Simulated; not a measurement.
## Unnamed-code run on CrBrO (Pmmn, 6 atoms in the cell): self-consistent single point

Level of theory: PBEsol, PAW files made with PBE (plane waves; the unnamed code).

This input was run:

Unnamed-code input:
```yaml
crystal:
  lattice:
    - [3.334240, 0.000000, 0.000000]
    - [0.000000, 3.927042, 0.000000]
    - [0.000000, 0.000000, 8.820489]
  atoms:
    - { symbol: Cr, position: [0.000000, 0.000000, 0.594530], spin: 3.0 }
    - { symbol: Cr, position: [0.500000, 0.500000, 0.405470], spin: 3.0 }
    - { symbol: Br, position: [0.000000, 0.500000, 0.194310] }
    - { symbol: Br, position: [0.500000, 0.000000, 0.805690] }
    - { symbol: O, position: [0.500000, 0.000000, 0.454320] }
    - { symbol: O, position: [0.000000, 0.500000, 0.545680] }
basis:
  ecutwfc: 420.0
kpoints:
  mp_grid: { grid: [5, 4, 2] }
hamiltonian:
  xc: pbesol
  pseudopotentials: { paw: { folder: ./paw }, kind: paw }
magnetization:
  spin_polarized: true
scf:
  occupations: { method: gaussian, width: 0.05 }
output:
  forces: true
  eigenvalues: true
  stress: true
```

Log, with long lists cut:

```
WARN dft: RAYON_NUM_THREADS=1 ignored (pool sized by the plan → 1); use --threads N
Pseudopotentials: kind: paw
Pseudopotential: Cr, paw, valence charge 14
Pseudopotential: Br, paw, valence charge 7
Pseudopotential: O, paw, valence charge 6
Crystal: 6 atoms, lattice volume = 115.493 Å³
Basis set: ecut = 420 eV, 2275 PW (Γ), exchange–correlation on 48×54×120 points (8 copies of the dense FFT grid, shifted against one another)
Bands: 36, of which v1, the nominal top of the filled ones, is band 27 counted from 1 (26 counted from 0)
Symmetry: 8 space group operations
Space group: Pmmn (ITA 59), of the structure as read, at distance tolerance 4.9e-5 Å
Magnetic group: BNS 59.405 (UNI 503), of the structure as read, at distance tolerance 4.9e-5 Å
k-points: 18 of 40
PAW frozen core: Cr, regenerated for the run's functional, and the local potential with it
PAW frozen core: Br, regenerated for the run's functional, and the local potential with it
PAW frozen core: O, regenerated for the run's functional, and the local potential with it
Initial density: superposition of atomic densities (chi_scale 0.1, normalization cell, long waves kept (reshape's long-wave potential 0.09 eV rms))
Starting moments: Σ|m| = 6 μB on 2 of 6 sites
Initial wavefunctions: pseudopotential atomic-orbital guess
Eigensolver: davidson
Functional: x = pbesol(κ = 0.804, μ = 0.12345679012345678), c = pbesol(β = 0.046)
iter 1 solved again at ethr=3.04e-3 eV; its pass at ethr=3.10e-3 eV (dr2=1.64e0 eV) is discarded
SCF iter   1: F=—  HF=-13296.231829 eV  |F-HF|=—  |Δ(HF+E_count)|=         —  Δρ=3.75e-2 (↑3.75e-2 ↓2.75e-2)  dr2=1.67e0  dr2_m=7.42e-1  M=6.000 μB ∫|m|=6.302 μB  β_m=0.30  ethr=3.04e-3  ⟨swp⟩=1.0  Hψ=6762  notcnv=0
Mixer restart at iter 1: flushing history
all-band conjugate gradients solve this SCF's bands
preconditioner: auto → Resta (q_TF=auto, 2.404 Å⁻¹)
spin=Collinear: Resta preconditioning applied to the charge; magnetization (m = ρ↑ − ρ↓) channel mixes plain (no charge-response kernel on spin).
SCF iter   2: F=—  HF=-13296.023194 eV  |F-HF|=—  |Δ(HF+E_count)|=   2.09e-1  Δρ=2.58e-2 (↑2.58e-2 ↓2.12e-2)  dr2=7.75e-1  dr2_m=3.85e-1  M=6.000 μB ∫|m|=6.301 μB  β_m=0.65  ethr=3.04e-3  ⟨swp⟩=2.0  Hψ=1601  notcnv=0
SCF iter   3: F=—  HF=-13296.096324 eV  |F-HF|=—  |Δ(HF+E_count)|=   7.31e-2  Δρ=9.19e-3 (↑9.19e-3 ↓4.39e-3)  dr2=1.04e-1  dr2_m=1.71e-2  M=6.000 μB ∫|m|=6.324 μB  β_m=0.59  ethr=1.43e-3  ⟨swp⟩=3.3  Hψ=2635  notcnv=0  defer=2
SCF iter   4: F=—  HF=-13296.063228 eV  |F-HF|=—  |Δ(HF+E_count)|=   3.31e-2  Δρ=1.75e-3 (↑1.75e-3 ↓1.42e-3)  dr2=1.35e-2  dr2_m=3.37e-4  M=6.000 μB ∫|m|=6.305 μB  β_m=0.67  ethr=1.93e-4  ⟨swp⟩=2.1  Hψ=2568  notcnv=0  defer=70
SCF iter   5: F=—  HF=-13296.063227 eV  |F-HF|=—  |Δ(HF+E_count)|=   1.10e-6  Δρ=7.88e-4 (↑6.44e-4 ↓7.88e-4)  dr2=2.21e-3  dr2_m=1.88e-5  M=6.000 μB ∫|m|=6.299 μB  β_m=0.72  ethr=2.50e-5  ⟨swp⟩=2.0  Hψ=2163  notcnv=0  defer=70
SCF iter   6: F=—  HF=-13296.063917 eV  |F-HF|=—  |Δ(HF+E_count)|=   6.90e-4  Δρ=3.71e-4 (↑3.71e-4 ↓2.62e-4)  dr2=9.01e-4  dr2_m=9.91e-6  M=6.000 μB ∫|m|=6.300 μB  β_m=0.81  ethr=4.10e-6  ⟨swp⟩=2.1  Hψ=1832  notcnv=0  defer=70
SCF iter   7: F=—  HF=-13296.064367 eV  |F-HF|=—  |Δ(HF+E_count)|=   4.51e-4  Δρ=1.69e-4 (↑1.69e-4 ↓1.12e-4)  dr2=9.52e-5  dr2_m=3.57e-6  M=6.000 μB ∫|m|=6.297 μB  β_m=0.91  ethr=1.67e-6  ⟨swp⟩=2.0  Hψ=1731  notcnv=0  defer=70
SCF iter   8: F=—  HF=-13296.064400 eV  |F-HF|=—  |Δ(HF+E_count)|=   3.23e-5  Δρ=6.53e-5 (↑6.53e-5 ↓4.25e-5)  dr2=1.36e-5  dr2_m=2.77e-7  M=6.000 μB ∫|m|=6.297 μB  β_m=0.95  ethr=1.76e-7  ⟨swp⟩=2.0  Hψ=1898  notcnv=0  defer=70
SCF iter   9: F=—  HF=-13296.064408 eV  |F-HF|=—  |Δ(HF+E_count)|=   8.42e-6  Δρ=8.09e-6 (↑8.09e-6 ↓7.48e-6)  dr2=4.63e-7  dr2_m=1.18e-8  M=6.000 μB ∫|m|=6.297 μB  β_m=0.98  ethr=2.51e-8  ⟨swp⟩=2.1  Hψ=1877  notcnv=0  defer=70
SCF iter  10: F=—  HF=-13296.064409 eV  |F-HF|=—  |Δ(HF+E_count)|=   6.31e-7  Δρ=6.20e-6 (↑6.20e-6 ↓3.16e-6)  dr2=1.13e-7  dr2_m=4.23e-9  M=6.000 μB ∫|m|=6.297 μB  β_m=0.99  ethr=8.57e-10  ⟨swp⟩=2.2  Hψ=2112  notcnv=0  defer=70
SCF iter  11: F=-13296.064409 eV  HF=-13296.064409 eV  |F-HF|=5.35e-10  |Δ(HF+E_count)|=   4.30e-8  Δρ=1.16e-6 (↑1.16e-6 ↓9.44e-7)  dr2=4.79e-9  dr2_m=1.40e-10  M=6.000 μB ∫|m|=6.297 μB  ethr=1.85e-10  ⟨swp⟩=7.4  Hψ=4974  notcnv=0
SCF 1 converged in 11 iterations: F = -13296.064409 eV  dr2 = 4.79e-9
SCF converged after 11 iterations
Magnetization: 6.0000 μB (30.0000 up, 24.0000 down)
Absolute magnetization: 6.2973 μB (∫|ρ↑−ρ↓|, with the PAW one-centre terms)
Spin contamination: 0.0708 ħ² per cell (⟨S²⟩ above its minimum at these occupations)
Per-site moments (μB) at R_I (Å): [(2.442781756136481, 0.8292248412332094), (2.4427817561364806, 0.8292248412332094), (-0.014283798830694326, 1.0311116958773234), (-0.014283798830694744, 1.0311116958773234), (-0.0061425301187966646, [...]
Free energy (F): -13296.064409 eV
Harris-Foulkes:  -13296.064409 eV  (|F-HF|=5.35e-10)
Internal energy: -13296.064409 eV  (E = F + TS)
E sigma→0 (E₀):  -13296.064409 eV
Fermi energy:    6.262938 eV
--- Per-component energies (eV) ---
  E_band       = -716.799788
  E_kinetic    = 1190.892954
  E_local      = -9303.702287  (includes V_loc(G=0)·N_el)
  E_nonlocal   = 305.673002
  E_hartree    = 4207.930076
  E_xc         = -755.427519
  E_vxc        = -685.736665  (∫ρ·V_xc dr)
  E_paw        = -7236.923621  (= ΣΔE_a)
  E_vpaw       = -639.794000  (= ΣTr[D̂ρ^β])
  E_aug_tail   = 0.002875  (compensation charges beyond the density's cutoff)
  E_ewald      = -1705.085006
  E_core_change = 0.575117  (= ΣΔE_core)
  E_smearing   = -0.000000  (= −TS)
  E_closure    = -0.000000  (closes the sum)
  Σ components = -13296.064409   (vs F -13296.064409, Δ=0.00e0)
--- Forces (eV/Å), atoms counted from 1 ---
  atom   1  Cr     0.00000000    -0.00000000    -0.17388195
  atom   2  Cr    -0.00000000     0.00000000     0.17388195
  atom   3  Br    -0.00000000    -0.00000000     0.49653439
  atom   4  Br     0.00000000     0.00000000    -0.49653439
  atom   5  O     -0.00000000    -0.00000000     0.28541272
  atom   6  O      0.00000000     0.00000000    -0.28541272
  max |Σ_I F_I| component: 0.00e0 eV/Å
--- Stress (GPa, compression-positive) ---
       -6.181853       0.000000       0.000000
        0.000000      -6.323240       0.000000
        0.000000       0.000000      -4.673300
  P = ⅓ Tr σ = -5.7261 GPa (-57.261 kbar)
  The stress holds the Pulay correction. Without it, at fixed plane waves, as pw.x and ABINIT print it: P = -5.8857 GPa
--- Band table (eV; the first three rows and the last of 36) ---
  k-point 0 ↑: bands = ["-67.0115", "-66.9983", "-38.4911", "-38.4707", "-38.4657", "-38.4339", "-38.4338", "-38.4229", "-13.5243", "-12.3653", "-9.2203", "-9.2022", "-0.5097", "-0.1356", "0.3279", "0.6165", "1.8225", "2.1937", "2.8090", "3.3241", [...]
  k-point 1 ↑: bands = ["-67.0115", "-66.9983", "-38.4911", "-38.4707", "-38.4657", "-38.4339", "-38.4338", "-38.4229", "-13.5241", "-12.3653", "-9.2855", "-9.1353", "-0.5098", "-0.2400", "0.3281", "0.6997", "1.8194", "2.7317", "2.7530", "2.8090", [...]
  k-point 2 ↑: bands = ["-67.0095", "-67.0002", "-38.4963", "-38.4791", "-38.4651", "-38.4390", "-38.4268", "-38.4198", "-13.2607", "-12.4117", "-9.1544", "-9.1448", "-0.9178", "0.2844", "0.3778", "0.4826", "1.3296", "1.3884", "2.3601", "2.7883", [...]
  k-point 17 ↓: bands = ["-64.0165", "-64.0165", "-35.6182", "-35.6182", "-35.5211", "-35.5211", "-35.4663", "-35.4663", "-12.5118", "-12.5118", "-8.6134", "-8.6134", "-0.6660", "-0.6660", "1.4109", "1.4109", "1.5349", "1.5349", "1.7231", "1.7231", [...]
```

The run converged in 11 iterations.

The starting cell comes from a database of computed structures (which also holds hypothetical and non-ambient phases and stackings), without a prior relaxation at this level. Its lattice was rescaled by a random factor within 2.5 % of one. The magnetic order is the one reached from the typed start; others were not searched systematically. With a pressure of about -6 GPa the cell is away from its equilibrium volume at this level. The unnamed code's pressure includes its estimate of the finite-basis (Pulay) stress.
